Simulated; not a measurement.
A structure of SnS2 on SnS2 (SnS2 octahedral (1T); facing atoms over hollows or bridges) off equilibrium:

```yaml
crystal:
  lattice:
    - [3.66429, 0.00000, 0.00000]
    - [-1.83214, 3.17337, 0.00000]
    - [0.00000, 0.00000, 27.22000]
  atoms:
    - { symbol: S, position: [0.66667, 0.33333, 0.33064] }
    - { symbol: Sn, position: [0.00000, 0.00000, 0.38501] }
    - { symbol: S, position: [0.33333, 0.66667, 0.43938] }
    - { symbol: S, position: [0.16667, 0.50000, 0.56062] }
    - { symbol: Sn, position: [0.50000, 0.16667, 0.61499] }
    - { symbol: S, position: [0.83333, 0.83333, 0.66936] }
```

Method: PBE+D3(BJ) (plane waves to 420 eV, PAW). Scalar-relativistic, without spin–orbit coupling. Its k-point mesh 9×9×1, Fermi–Dirac width 0.01 eV. A dipole correction is on.

**Question.** What forces act on the atoms (eV/Å, in the order given)?

**Answer.** 
```
atom      Fx      Fy      Fz
----  ------  ------  ------
S1     0.000   0.005  -0.049
Sn2   -0.008  -0.010  -0.011
S3     0.039   0.056  -0.053
S4    -0.039  -0.056   0.054
Sn5    0.008   0.010   0.010
S6     0.000  -0.005   0.049
```
